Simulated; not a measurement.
Step by step: formation energy of the neutral B_P in BP (zinc blende, F-43m)

Consider the formation energy of the neutral B_P in BP (zinc blende, F-43m). Reaction: B (R-3m) + 32 BP (zinc blende) → cell A + P (black phosphorus).

A: a supercell of 64 sites of BP (zinc blende, F-43m) with B on a P site (4 B at 1.81 Å); spin state with PBE: run without spin.

Method: PAW, neutral cells at 0 K with nuclei at rest, on structures from PBE+D3(BJ). The program runs with its PAW set soft_1. Other levels take these structures. The lattices are those relaxed with PBE+D3(BJ), so at other levels the solids can be strained, which adds to the spread. Larger cells are relaxed from a start prepared with the learned potential CHGNet, on a coarser mesh till forces fall under 0.03 eV/Å, which some starts already meet. A dispersion term (D3(BJ), or D4 for r2SCAN) was computed beside these levels and is taken off wherever the name lacks it. Space groups of crystals are read within 0.01 Å. Mesh and cell size may move defect energies by 0.1 eV or more. The value holds for the reservoirs listed; other chemical potentials shift it. Cell A has symmetry P-43m within 0.02 Å and got no random move, so less symmetric positions, which may lie lower, weren't tried.

Total energies of the cells in eV, at zero smearing width. They compare only within one column; the weights balance every element.

```
cell                  atoms  weight           PBE           LDA
--------------------  -----  ------  ------------  ------------
A: BP:B_P                64      +1  -28595.17769  -27472.64027
P (black phosphorus)      4    +1/4   -3022.56188   -2903.82963
B (R-3m)                 12   −1/12   -1870.96419   -1797.28212
BP (zinc blende)         64      −1  -29198.05674  -28052.34642
```

PBE: (-28595.17769) + 1/4 × (-3022.56188) − 1/12 × (-1870.96419) − (-29198.05674) = 3.152 eV.

LDA: (-27472.64027) + 1/4 × (-2903.82963) − 1/12 × (-1797.28212) − (-28052.34642) = 3.522 eV.

What follows from the PBE value: With the reservoirs of the reaction as written, and without entropy terms or charged states, the share of sites that hold the defect in equilibrium is exp(−3.15 eV/k_BT) = 1.3×10^-16 at 1000 K.
